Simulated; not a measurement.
Consider PbTe in the rock salt structure (space group Fm-3m, No. 225; a = 6.5695 Å). Axes: x, y, z lie along the cube axes.

The values are results of DFT with PBE, PAW potentials and a 420 eV plane-wave cutoff, no spin-orbit coupling, not measurements.

Base values:

- Band gap: 0.83 eV

The change: a pure shear with ε_xy = ε_yx = 0.0057; the atoms relax in the strained cell.

Question: What does the calculation give for the band gap after the change?

Answer: The band gap falls by 0.05 eV to 0.78 eV.

Spin-orbit coupling, missing from the scalar runs, can matter with Pb and Te. Whether these cells are dynamically stable was not tested.
